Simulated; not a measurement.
## BN with two functionals, uniaxial strain ε_xx = +2.85 %

Consider BN in the h-BN type structure (space group P6_3/mmc, No. 194; a = 2.506 Å, c = 6.616 Å; layered, stacked along the Cartesian z axis). Axes: x lies along a and z along c of the hexagonal cell.

(Cell as relaxed with PBE-D3(BJ).)

Levels (PAW, earlier PAW set): PBE-D3(BJ) (420 eV, without spin-orbit coupling); r2SCAN+rVV10 (500 eV, without spin-orbit coupling).

Each level relaxes its own structure.

```csv
base,PBE-D3(BJ),r2SCAN+rVV10
volume per atom,8.99 Å³,8.83 Å³
lattice parameter a,2.506 Å,2.500 Å
band gap,4.24 eV,4.74 eV
```

Now apply this change: the cell is stretched by 2.85 % along x with no lateral relaxation; the atoms relax in the strained cell.

```tsv
quantity	PBE-D3(BJ)	r2SCAN+rVV10
shortest interatomic distance	1.454 Å	(withheld)
band gap	4.09 eV	(withheld)
largest internal atomic displacement	0.029 Å	(withheld)
```

Given the PBE-D3(BJ) results, estimate those of r2SCAN+rVV10.


- shortest interatomic distance, r2SCAN+rVV10: 1.450 Å
- band gap, r2SCAN+rVV10: 4.59 eV
- largest internal atomic displacement, r2SCAN+rVV10: 0.028 Å

PBE-D3(BJ)'s shortest interatomic distance lies 0.004 Å above r2SCAN+rVV10's (0.3 %); PBE-D3(BJ)'s band gap lies 0.50 eV below r2SCAN+rVV10's. Neither level is exact; r2SCAN+rVV10 is the comparison here, not a measurement.

No phonon test of stability was made.
